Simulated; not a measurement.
A structure of (HgSe)11/(AgI)1 zinc blende (110) superlattice on HgSe (AgI held in this type, which need not be the stable form) off equilibrium:

```yaml
crystal:
  lattice:
    - [4.42790, 0.00000, 0.00000]
    - [0.00000, 6.25722, 0.00000]
    - [0.00000, 0.00000, 26.78315]
  atoms:
    - { symbol: Hg, position: [0.00000, 0.00000, 0.00000] }
    - { symbol: Se, position: [0.50000, 0.25000, 0.00000] }
    - { symbol: Hg, position: [0.50000, 0.50000, 0.08266] }
    - { symbol: Se, position: [0.00000, 0.75000, 0.08266] }
    - { symbol: Hg, position: [0.00000, 0.00000, 0.16532] }
    - { symbol: Se, position: [0.50000, 0.25000, 0.16532] }
    - { symbol: Hg, position: [0.50000, 0.50000, 0.24799] }
    - { symbol: Se, position: [0.00000, 0.75000, 0.24799] }
    - { symbol: Hg, position: [0.00000, 0.00000, 0.33065] }
    - { symbol: Se, position: [0.50000, 0.25000, 0.33065] }
    - { symbol: Hg, position: [0.50000, 0.50000, 0.41331] }
    - { symbol: Se, position: [0.00000, 0.75000, 0.41331] }
    - { symbol: Hg, position: [0.00000, 0.00000, 0.49597] }
    - { symbol: Se, position: [0.50000, 0.25000, 0.49597] }
    - { symbol: Hg, position: [0.50000, 0.50000, 0.57863] }
    - { symbol: Se, position: [0.00000, 0.75000, 0.57863] }
    - { symbol: Hg, position: [0.00000, 0.00000, 0.66130] }
    - { symbol: Se, position: [0.50000, 0.25000, 0.66130] }
    - { symbol: Hg, position: [0.50000, 0.50000, 0.74396] }
    - { symbol: Se, position: [0.00000, 0.75000, 0.74396] }
    - { symbol: Hg, position: [0.00000, 0.00000, 0.82662] }
    - { symbol: Se, position: [0.50000, 0.25000, 0.82662] }
    - { symbol: Ag, position: [0.50000, 0.50000, 0.91331] }
    - { symbol: I, position: [0.00000, 0.75000, 0.91331] }
```

All values below come from PBE (plane waves to 420 eV, PAW). No spin–orbit coupling. Its k-point mesh 7×5×1, Fermi–Dirac width 0.01 eV.

**Question.** What forces act on the atoms (eV/Å, in the order given), and what is the pressure?

**Answer.** 
```
atom     Fx      Fy      Fz
----  -----  ------  ------
Hg1   0.000   0.706   0.835
Se2   0.000   0.060  -0.417
Hg3   0.000  -0.065  -0.048
Se4   0.000  -0.082  -0.074
Hg5   0.000   0.043   0.023
Se6   0.000  -0.011   0.034
Hg7   0.000  -0.011  -0.009
Se8   0.000  -0.004  -0.012
Hg9   0.000   0.007   0.002
Se10  0.000  -0.001   0.005
Hg11  0.000  -0.003   0.000
Se12  0.000  -0.001   0.000
Hg13  0.000   0.007  -0.002
Se14  0.000  -0.001  -0.005
Hg15  0.000  -0.011   0.009
Se16  0.000  -0.004   0.012
Hg17  0.000   0.043  -0.023
Se18  0.000  -0.011  -0.034
Hg19  0.000  -0.065   0.048
Se20  0.000  -0.082   0.074
Hg21  0.000   0.706  -0.835
Se22  0.000   0.060   0.417
Ag23  0.000  -1.064   0.000
I24   0.000  -0.218   0.000
```

Pressure: 0.32 GPa.
